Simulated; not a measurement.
## Nb, response to strain

Consider Nb in the bcc (W type) structure (space group Im-3m, No. 229; a = 3.2484 Å; relaxed with 0.1 eV smearing). Axes: x, y, z lie along the cube axes.

Strains are applied to the cell and any free atomic positions relax.

All numbers come from LDA, PAW, 420 eV (no spin-orbit coupling).

Notes on the quantities. energy relative to the base: free energy F; pressure: mean of the normal stresses, compression positive.

```
change                       energy relative to the base  shortest interatomic distance  pressure
---------------------------  ---------------------------  -----------------------------  --------
base                                          0 meV/atom                        2.813 Å   0.0 GPa
tensor shear ε_xy = +0.57 %                +0.1 meV/atom                        2.803 Å   0.0 GPa
tensor shear ε_xy = +1.14 %                +0.3 meV/atom                        2.792 Å   0.0 GPa
tensor shear ε_xy = +1.71 %                +0.6 meV/atom                        2.781 Å   0.1 GPa
tensor shear ε_xy = +1.43 %                +0.4 meV/atom                        2.786 Å   0.1 GPa
tensor shear ε_xy = +0.86 %                +0.2 meV/atom                        2.797 Å   0.0 GPa
tensor shear ε_xy = +2.00 %                +0.9 meV/atom                        2.776 Å   0.1 GPa
tensor shear ε_xy = +0.29 %                 0.0 meV/atom                        2.808 Å   0.0 GPa
```

 

Whether these cells are dynamically stable was not tested. The final runs are not spin-polarised.
